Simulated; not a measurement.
Start from CdI2 in the CdI2 type structure (space group P-3m1, No. 164; a = 4.242 Å, c = 6.825 Å; layered, stacked along the Cartesian z axis). Axes: x lies along a and z along c of the hexagonal cell.

The values are results of PBE-D3(BJ) (PAW, spin-orbit coupling left out), earlier PAW set, not measurements.

For the base:

The smallest direct gap is 2.57 eV. The band gap is 2.30 eV and the volume per atom comes out as 35.46 Å³.

The change: uniaxial stress, 1 GPa compression along x; all other stress components relax to zero.

Task: How does this affect the smallest direct gap, band gap and volume per atom?

Result: The smallest direct gap decreases by 0.02 eV (2.57 eV → 2.55 eV); the band gap decreases by 0.152 eV (2.30 eV → 2.14 eV); the volume per atom falls by 0.40 Å³ to 35.06 Å³.

With I present, leaving out spin-orbit coupling can change the band edges. Load acts through the strain it causes; cell and atoms are relaxed under it. Beyond what the load breaks, stability against distortions was not tested.
